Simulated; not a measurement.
## (ZnSe)17/(ZnTe)1 zinc blende (111) superlattice on InP

A (111) superlattice of 17 double layers of ZnSe and 1 of ZnTe (both in the zinc blende type), in-plane lattice that of InP; the cell holds Zn18Se17Te1.

The numbers are results of PBE (plane waves to 420 eV, PAW), not measurements. No spin–orbit coupling; with elements this heavy it can move edges by tenths of an eV. Its k-point mesh 9×9×1, Fermi–Dirac width 0.01 eV.

* **period**: 58.66 Å
* **in-plane lattice vector**: 4.214 Å
* **strain of bulk ZnSe held on this lattice, in plane and along the normal**: +3.96 %, then -2.27 %
* **strain of bulk ZnTe held on this lattice, in plane and along the normal**: -3.56 %, then +2.09 %
* **PBE gap of the superlattice over the mesh and listed points off it**: 0.37 eV

```yaml
crystal:
  lattice:
    - [4.21436, 0.00000, 0.00000]
    - [-2.10718, 3.64974, 0.00000]
    - [0.00000, 0.00000, 58.65622]
  atoms:
    - { symbol: Zn, position: [0.00000, 0.00000, 0.99947] }
    - { symbol: Se, position: [0.00000, 0.00000, 0.04164] }
    - { symbol: Zn, position: [0.33333, 0.66667, 0.05449] }
    - { symbol: Se, position: [0.33333, 0.66667, 0.09683] }
    - { symbol: Zn, position: [0.66667, 0.33333, 0.10968] }
    - { symbol: Se, position: [0.66667, 0.33333, 0.15202] }
    - { symbol: Zn, position: [0.00000, 0.00000, 0.16485] }
    - { symbol: Se, position: [0.00000, 0.00000, 0.20719] }
    - { symbol: Zn, position: [0.33333, 0.66667, 0.22002] }
    - { symbol: Se, position: [0.33333, 0.66667, 0.26237] }
    - { symbol: Zn, position: [0.66667, 0.33333, 0.27520] }
    - { symbol: Se, position: [0.66667, 0.33333, 0.31754] }
    - { symbol: Zn, position: [0.00000, 0.00000, 0.33037] }
    - { symbol: Se, position: [0.00000, 0.00000, 0.37272] }
    - { symbol: Zn, position: [0.33333, 0.66667, 0.38555] }
    - { symbol: Se, position: [0.33333, 0.66667, 0.42789] }
    - { symbol: Zn, position: [0.66667, 0.33333, 0.44072] }
    - { symbol: Se, position: [0.66667, 0.33333, 0.48307] }
    - { symbol: Zn, position: [0.00000, 0.00000, 0.49590] }
    - { symbol: Se, position: [0.00000, 0.00000, 0.53824] }
    - { symbol: Zn, position: [0.33333, 0.66667, 0.55107] }
    - { symbol: Se, position: [0.33333, 0.66667, 0.59342] }
    - { symbol: Zn, position: [0.66667, 0.33333, 0.60625] }
    - { symbol: Se, position: [0.66667, 0.33333, 0.64859] }
    - { symbol: Zn, position: [0.00000, 0.00000, 0.66142] }
    - { symbol: Se, position: [0.00000, 0.00000, 0.70376] }
    - { symbol: Zn, position: [0.33333, 0.66667, 0.71659] }
    - { symbol: Se, position: [0.33333, 0.66667, 0.75894] }
    - { symbol: Zn, position: [0.66667, 0.33333, 0.77176] }
    - { symbol: Se, position: [0.66667, 0.33333, 0.81411] }
    - { symbol: Zn, position: [0.00000, 0.00000, 0.82693] }
    - { symbol: Se, position: [0.00000, 0.00000, 0.86928] }
    - { symbol: Zn, position: [0.33333, 0.66667, 0.88207] }
    - { symbol: Se, position: [0.33333, 0.66667, 0.92446] }
    - { symbol: Zn, position: [0.66667, 0.33333, 0.93733] }
    - { symbol: Te, position: [0.66667, 0.33333, 0.98273] }
```
